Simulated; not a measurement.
# A computed series for NiI2: response to strain

Base system: NiI2 (space group R-3m, No. 166; a = 3.929 Å, c = 19.892 Å (hexagonal axes); ferromagnetic; layered, stacked along the Cartesian z axis). Axes: x lies along a and z along c of the hexagonal cell.

Strains are applied to the cell and any free atomic positions relax; under biaxial strain the out-of-plane vector relaxes too; under stress the whole cell relaxes.

All numbers come from DFT with r2SCAN+rVV10, PAW potentials and a 500 eV plane-wave cutoff, without spin-orbit coupling.

Notes on the quantities. energy relative to the base: free energy F.

```tsv
change	shortest interatomic distance	band gap	energy relative to the base
base	2.737 Å	0.93 eV	0 meV/atom
biaxial strain −1.63 %, plane normal [001], relaxed out of plane	2.717 Å	0.79 eV	+4.9 meV/atom
biaxial strain +1.21 %, plane normal [001], relaxed out of plane	2.752 Å	1.03 eV	+2.6 meV/atom
isotropic strain +0.66 %	2.747 Å	1.00 eV	+1.0 meV/atom
isotropic strain +5.97 %	2.823 Å	1.40 eV	+67 meV/atom
uniaxial strain ε_xx = +1.46 %	2.734 Å	0.98 eV	+1.5 meV/atom
uniaxial stress, 5 GPa compression along z	2.726 Å	0.48 eV	+41 meV/atom
```

The magnetic state is the one reached from the starting moments; the real material's order can differ, and small cells can't hold many antiferromagnetic ones. Spin-orbit coupling, missing from the scalar runs, can matter with I. Stability under load was not tested beyond the relaxation. A gap here joins edges of opposite spin (a spin-flip gap).
